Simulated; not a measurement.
A computed series for C: thickness series

Base system: C in the diamond structure (space group Fd-3m, No. 227).

```yaml
crystal:
  lattice:
    - [0.00000, 1.78014, 1.78014]
    - [1.78014, 0.00000, 1.78014]
    - [1.78014, 1.78014, 0.00000]
  atoms:
    - { symbol: C, position: [0.50000, 0.50000, 0.50000] }
    - { symbol: C, position: [0.75000, 0.75000, 0.75000] }
```

Cartesian axes are those of the cell as printed.

Free-standing slabs (2 atom(s) a layer) normal to [110] with 15 Å of vacuum; in-plane cell held at bulk.

The values are results of Kohn–Sham DFT with the r2SCAN functional, run with PAW and 500 eV plane waves, spin-orbit coupling left out, earlier PAW set, not measurements.

Notes on the quantities. excess energy per area of both faces: slab less bulk energy over the cell's area: twice a surface energy; uncertain by up to 0.3 J/m²; layer's space group: with vacuum.

```tsv
case	excess energy per area of both faces	band gap	shortest interatomic distance	layer's space group
base	–	4.36 eV	1.542 Å	–
1 layer	–	–	1.259 Å	–
2 layers	5.6 J/m²	zero	1.305 Å	Pmna (No. 53)
3 layers	11.1 J/m²	zero	1.438 Å	Pmma (No. 51)
4 layers	10.6 J/m²	zero	1.426 Å	Pmna (No. 53)
5 layers	11.3 J/m²	zero	1.430 Å	Pmma (No. 51)
6 layers	11.2 J/m²	zero	1.429 Å	Pmna (No. 53)
7 layers	11.3 J/m²	zero	1.429 Å	Pmma (No. 51)
```

The excess energy carries the mismatch between the slab's and the bulk's meshes. After relaxation, 1 layer is a row of straight, evenly spaced carbon chains, and 2 layers are a thin buckled sheet of threefold-coordinated atoms, so the excess energy at 2 layers isn't that of two diamond surfaces. All runs were without spin polarisation. Stability against distortions was not tested. A zero or small gap of C can be the functional's error rather than a property of the material.
